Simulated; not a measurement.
Time series of an NVE run of W (bcc), cell W54, begun in the crystal structure, held near 4 GPa [in the run: it stayed crystalline; density 19.07 g/cm³]. Computed with PBE (plane waves, PAW). Free energies are counted from the first row's. On the run's last frame a denser k-mesh moved the forces by 0.094 eV/Å rms, the static pressure by -0.30 GPa and the free energy by 2 meV/atom, which is about how far such values are converged.

| t (fs) | F − F0 (eV) | E_kin (eV) | P (GPa) |
|---|---|---|---|
| 0.0 | 0.000 | 2.225 | 4.20 |
| 112.0 | 0.139 | 2.087 | 4.24 |
| 224.0 | -0.035 | 2.260 | 4.18 |
| 336.0 | 0.184 | 2.042 | 4.25 |
| 448.0 | 0.258 | 1.968 | 4.26 |
| 560.0 | -0.130 | 2.355 | 4.10 |
| 672.0 | -0.034 | 2.259 | 4.14 |
| 784.0 | 0.214 | 2.013 | 4.28 |
| 896.0 | -0.020 | 2.245 | 4.13 |
| 1008.0 | 0.303 | 1.923 | 4.31 |
| 1120.0 | 0.451 | 1.775 | 4.38 |
| 1232.0 | -0.002 | 2.227 | 4.14 |
| 1344.0 | 0.103 | 2.122 | 4.20 |
| 1456.0 | 0.054 | 2.171 | 4.19 |
| 1568.0 | 0.028 | 2.197 | 4.22 |
| 1680.0 | 0.196 | 2.030 | 4.25 |
| 1792.0 | 0.254 | 1.971 | 4.28 |
| 1904.0 | 0.094 | 2.132 | 4.19 |
| 2016.0 | -0.092 | 2.316 | 4.14 |
| 2128.0 | 0.102 | 2.123 | 4.28 |
| 2240.0 | -0.144 | 2.368 | 4.12 |
| 2352.0 | 0.063 | 2.162 | 4.17 |
| 2464.0 | 0.295 | 1.931 | 4.29 |
| 2576.0 | -0.089 | 2.313 | 4.12 |
| 2688.0 | 0.130 | 2.095 | 4.23 |
| 2800.0 | 0.162 | 2.063 | 4.25 |
| 2912.0 | -0.098 | 2.322 | 4.09 |
| 3024.0 | 0.449 | 1.778 | 4.35 |
| 3136.0 | 0.116 | 2.109 | 4.22 |
| 3248.0 | 0.300 | 1.926 | 4.30 |
| 3360.0 | 0.337 | 1.889 | 4.28 |
| 3472.0 | 0.143 | 2.082 | 4.27 |
| 3584.0 | 0.245 | 1.981 | 4.28 |
| 3696.0 | 0.151 | 2.074 | 4.22 |
| 3808.0 | 0.291 | 1.935 | 4.30 |
| 3920.0 | 0.173 | 2.051 | 4.26 |
| 4032.0 | 0.384 | 1.842 | 4.38 |
| 4144.0 | 0.128 | 2.097 | 4.24 |
| 4256.0 | 0.235 | 1.990 | 4.24 |
| 4368.0 | 0.415 | 1.811 | 4.33 |
| 4480.0 | 0.150 | 2.075 | 4.23 |
| 4592.0 | 0.284 | 1.942 | 4.32 |
| 4704.0 | 0.271 | 1.954 | 4.28 |
| 4816.0 | 0.322 | 1.904 | 4.28 |
| 4928.0 | 0.379 | 1.846 | 4.28 |
| 5040.0 | 0.409 | 1.817 | 4.34 |
| 5152.0 | 0.337 | 1.889 | 4.33 |
| 5264.0 | 0.109 | 2.115 | 4.21 |
| 5376.0 | 0.307 | 1.919 | 4.31 |
| 5488.0 | 0.154 | 2.071 | 4.25 |
| 5600.0 | 0.128 | 2.096 | 4.19 |
| 5712.0 | 0.400 | 1.825 | 4.31 |
| 5824.0 | 0.144 | 2.081 | 4.21 |
| 5936.0 | 0.150 | 2.075 | 4.21 |
| 6048.0 | 0.165 | 2.060 | 4.28 |
| 6160.0 | -0.060 | 2.283 | 4.11 |

Q: Estimate the mean temperature and pressure of the run and judge its energy conservation.

A: With 3N − 3 = 159 degrees of freedom, T = 2⟨E_kin⟩/((3N − 3)k_B) = 298 K over all steps; mean pressure 4.25 GPa; F + E_kin drifts by 0.00 meV/atom per ps, negligible against the kinetic energy of 38 meV/atom.
